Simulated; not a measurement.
Output of an unnamed-code run (abridged):

```
WARN the atoms were moved onto the symmetric positions of the space group found under crystal.symmetry.tolerance 1.0e-5 (fractional …
WARN dft: RAYON_NUM_THREADS=1 ignored (pool sized by the plan → 1); use --threads N
Pseudopotentials: kind: paw
Pseudopotential: Hf, paw, valence charge 26
Crystal: 4 atoms, lattice volume = 192.379 Å³
Basis set: ecut = 420 eV, 3817 PW (Γ), exchange–correlation on 48×48×300 points (8 copies of the dense FFT grid, shifted against one another)
Bands: 63, of which v1, the nominal top of the filled ones, is band 52 counted from 1 (51 counted from 0)
Symmetry: 12 space group operations
Space group: P-3m1 (ITA 164), of the structure as read, at distance tolerance 5.8e-5 Å
k-points: 16 of 121
Initial density: superposition of atomic densities (neutral atoms: chi_scale 0, normalization atom), corrected by the library's trained network
Initial wavefunctions: pseudopotential atomic-orbital guess
Eigensolver: davidson
Functional: x = pbe(κ = 0.804, μ = 0.2195149727645171), c = pbe(β = 0.06672455060314922)
SCF iter   1: F=—  HF=-62883.555576 eV  |F-HF|=—  |Δ(HF+E_count)|=         —  Δρ=7.19e-3  dr2=2.23e0  ethr=1.77e-3  ⟨swp⟩=5.4  Hψ=3273  notcnv=0
all-band conjugate gradients solve this SCF's bands
preconditioner: auto → LDOS
SCF iter   2: F=—  HF=-62883.499593 eV  |F-HF|=—  |Δ(HF+E_count)|=   5.60e-2  Δρ=2.26e-3  dr2=6.61e-2  ethr=1.77e-3  ⟨swp⟩=2.0  Hψ=1289  notcnv=0  defer=4
SCF iter   3: F=—  HF=-62883.496694 eV  |F-HF|=—  |Δ(HF+E_count)|=   2.90e-3  Δρ=1.29e-3  dr2=1.46e-2  ethr=6.35e-5  ⟨swp⟩=2.0  Hψ=1944  notcnv=0  defer=4
SCF iter   4: F=—  HF=-62883.495662 eV  |F-HF|=—  |Δ(HF+E_count)|=   1.03e-3  Δρ=2.83e-4  dr2=6.08e-4  ethr=1.40e-5  ⟨swp⟩=2.0  Hψ=1670  notcnv=0  defer=4
SCF iter   5: F=—  HF=-62883.495784 eV  |F-HF|=—  |Δ(HF+E_count)|=   1.22e-4  Δρ=1.10e-4  dr2=3.60e-5  ethr=5.85e-7  ⟨swp⟩=2.1  Hψ=1218  notcnv=0  defer=4
SCF iter   6: F=—  HF=-62883.495690 eV  |F-HF|=—  |Δ(HF+E_count)|=   9.44e-5  Δρ=4.28e-5  dr2=4.54e-6  ethr=3.46e-8  ⟨swp⟩=2.0  Hψ=1717  notcnv=0  defer=4
SCF iter   7: F=—  HF=-62883.495695 eV  |F-HF|=—  |Δ(HF+E_count)|=   5.28e-6  Δρ=1.40e-5  dr2=7.99e-7  ethr=4.36e-9  ⟨swp⟩=2.2  Hψ=1768  notcnv=0  defer=4
SCF iter   8: F=-62883.495696 eV  HF=-62883.495696 eV  |F-HF|=3.74e-8  |Δ(HF+E_count)|=   9.90e-7  Δρ=6.53e-6  dr2=9.17e-8  ethr=9.62e-11  ⟨swp⟩=7.5  Hψ=5760  notcnv=0
SCF 1 converged in 8 iterations: F = -62883.495696 eV  dr2 = 9.17e-8
SCF converged after 8 iterations
Free energy (F): -62883.495696 eV
Harris-Foulkes:  -62883.495696 eV  (|F-HF|=3.74e-8)
Internal energy: -62883.291222 eV  (E = F + TS)
E sigma→0 (E₀):  -62883.393459 eV
Entropy (-TS):   -0.204474 eV (-51.118 meV/atom)
Fermi energy:    7.069274 eV
--- Per-component energies (eV) ---
  E_band       = -1195.506587
  E_kinetic    = 1690.852510
  E_local      = -136673.706978  (includes V_loc(G=0)·N_el)
  E_nonlocal   = -4978.081249
  E_hartree    = 67067.552715
  E_xc         = -1196.967323
  E_vxc        = -1060.015084  (∫ρ·V_xc dr)
  E_paw        = -27709.851773  (= ΣΔE_a)
  E_vpaw       = 5690.332488  (= ΣTr[D̂ρ^β])
  E_aug_tail   = -0.000005  (compensation charges beyond the density's cutoff)
  E_ewald      = 38916.910881
  E_smearing   = -0.204474  (= −TS)
  E_closure    = 0.000000  (closes the sum)
  Σ components = -62883.495696   (vs F -62883.495696, Δ=0.00e0)
--- Forces (eV/Å), atoms counted from 1 ---
  atom   1  Hf     0.00000000     0.00000000     0.59683185
  atom   2  Hf     0.00000000    -0.00000000    -0.82788901
  atom   3  Hf     0.00000000     0.00000000     0.82788901
  atom   4  Hf     0.00000000    -0.00000000    -0.59683185
  max |Σ_I F_I| component: 2.22e-16 eV/Å
--- Stress (GPa, compression-positive) ---
       -1.913880      -0.000000       0.000000
        0.000000      -1.913880      -0.000000
        0.000000      -0.000000      -2.034284
  P = ⅓ Tr σ = -1.9540 GPa (-19.540 kbar)
  The stress holds the Pulay correction. Without it, at fixed plane waves, as pw.x and ABINIT print it: P = -1.9741 GPa
--- Band table (eV; the first three rows and the last of 16) ---
  k-point 0: bands = ["-55.1425", "-55.1424", "-54.7226", "-54.6884", "-24.0043", "-23.9512", "-23.5267", "-23.4732", "-23.4732", "-23.4728", "-23.4728", "-23.1567", "-23.1217", "-23.1217", "-23.0597", "-23.0597", "-5.1409", "-5.1409", "-5.1059", [...]
  k-point 1: bands = ["-55.1397", "-55.1397", "-54.7193", "-54.6864", "-23.9913", "-23.9443", "-23.5546", "-23.5197", "-23.4872", "-23.4838", "-23.4833", "-23.1891", "-23.1339", "-23.1332", "-23.0997", "-23.0675", "-5.1392", "-5.1392", "-5.1082", [...]
  k-point 2: bands = ["-55.1324", "-55.1324", "-54.7103", "-54.6809", "-23.9571", "-23.9269", "-23.6602", "-23.6406", "-23.5121", "-23.5113", "-23.4989", "-23.2948", "-23.1994", "-23.1658", "-23.1454", "-23.0892", "-5.1351", "-5.1351", "-5.1146", [...]
  k-point 15: bands = ["-55.1041", "-55.1041", "-54.6695", "-54.6660", "-23.9151", "-23.9123", "-23.8587", "-23.8484", "-23.8059", "-23.8056", "-23.5496", "-23.5221", "-23.4639", "-23.3752", "-23.2461", "-23.2266", "-5.1274", "-5.1274", "-5.1222", [...]
```

The structure:

```
CELL_PARAMETERS angstrom
      3.20595     0.00000     0.00000
     -1.60298     2.77643     0.00000
      0.00000     0.00000    21.61289
ATOMIC_POSITIONS crystal
  Hf 0.66667 0.33333 0.32388
  Hf 0.33333 0.66667 0.44129
  Hf 0.66667 0.33333 0.55870
  Hf 0.33333 0.66667 0.67612
```

Task: Write an input that gives this output.

Result: Other spellings and defaults could give the same log, and not every line can be read from it. The input that was run (DFT, PBE, plane waves, default PAW files):

Unnamed-code input:
```yaml
# Hf
crystal:
  lattice:
    - [3.20595000, 0.00000000, 0.00000000]
    - [-1.60297500, 2.77643400, 0.00000000]
    - [0.00000000, 0.00000000, 21.61289400]
  atoms:
    - { symbol: Hf, position: [0.66666700, 0.33333300, 0.32388100] }
    - { symbol: Hf, position: [0.33333300, 0.66666700, 0.44129200] }
    - { symbol: Hf, position: [0.66666700, 0.33333300, 0.55870300] }
    - { symbol: Hf, position: [0.33333300, 0.66666700, 0.67611900] }
basis:
  ecutwfc: 420.0 eV
kpoints:
  mp_grid:
    grid: [11, 11, 1]
hamiltonian:
  xc: pbe
  pseudopotentials:
    kind: paw
scf:
  occupations:
    method: fermi_dirac
    width: 0.1 eV
output:
  forces: true
  eigenvalues: true
  stress: true
```

The starting cell has typed, rounded lattice constants, without a prior relaxation at this level. The slab is cut from that crystal, and its faces are unrelaxed. Its lattice was rescaled by up to half a per cent. Spin-orbit coupling is off.

The unnamed code is a program for electronic structure.
